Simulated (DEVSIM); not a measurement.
System: Ru/ZrO2/p-Ge capacitor, at 400 K.

| layer (left to right) | material | thickness (nm) | Na (cm⁻³) |
|---|---|---|---|
| 1 | ZrO2 | 2.40 | - |
| 2 | Ge | 8000 | 5.5e15 |

Metal gate on the left, work function 4.7 eV. Fixed charge at the semiconductor interface 0 cm⁻² (in units of +e); no interface traps.

This is a model device: material constants are rounded textbook-type values typed into the input, and sizes, dopings and lifetimes were drawn at random. Values at 300 K; Nc and Nv go as T^1.5, mobilities as T to minus their exponent, the gap by Varshni's rule with the affinity fixed.

```
parameter         ZrO2        Ge
----------------  ----  --------
gap (eV)           5.7     0.664
affinity (eV)      2.6         4
permittivity        25        16
Nc (cm⁻³)            -   1.04e19
Nv (cm⁻³)            -      6e18
Varshni α (eV/K)     -  0.000477
Varshni β (K)        -       235
```

Simulated with DEVSIM: 1D Poisson equation in equilibrium, Boltzmann statistics, complete ionisation; no quantum confinement or tunnelling. Metal contacts follow the ideal Schottky-Mott rule: no Fermi-level pinning, no interface dipoles.

The interface trap density was swept, all else fixed.

```tsv
interface trap density (cm^-2 eV^-1)	minimum of the low-frequency capacitance (μF/cm²)
0	0.144
1e10	0.145
1e11	0.159
3e11	…
1e12	0.297
2e12	0.445
```

Problem. Fill in the missing entries.

Solution. 
- 3e11, minimum of the low-frequency capacitance (μF/cm²): 0.190
